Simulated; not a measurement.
Defect migration in zinc-blende BAs: interstitial H, charge state +1. The step: several atoms move together, H the farthest; the atom moves 1.72 Å along (0.00, -0.25, 0.25) of the unit cell; the moving atom starts with neighbours As at 1.67; B at 1.26 Å and ends with As at 1.67; B at 1.25 Å. DFT values are from the program (plane-wave PAW, 420 eV unless said) in a cell of 64 host sites, spin-restricted, static, with no finite-size correction. The charge state is imposed; whether it is stable for some Fermi level was not computed. Sites that were not tried may lie lower. The barriers at one k-point are not converged in k-points: the denser mesh more than halves PBE's, so r2SCAN's is to be compared only with PBE's at the same k-point. For the PBE band: the saddle point's order was not checked, and it lies on a symmetry element of the cell, where a band can be held.

```json
[
 {"Level": "PBE, one k-point at (0.250, 0.250, 0.250), band relaxed", "Forward barrier (eV)": "0.28", "Cost of the band or of the saddle's single point": "about 30 core-minutes (a rough figure)"},
 {"Level": "PBE, a 2×2×2 k-point mesh shifted by half a step, same geometries", "Forward barrier (eV)": "0.12", "Cost of the band or of the saddle's single point": "very roughly 3 core-minutes"},
 {"Level": "r2SCAN at 500 eV, one k-point at (0.250, 0.250, 0.250), same geometries", "Forward barrier (eV)": "0.33", "Cost of the band or of the saddle's single point": "around 120 core-seconds (rough)"}
]
```

The program is a quantum-chemistry and plane-wave code.
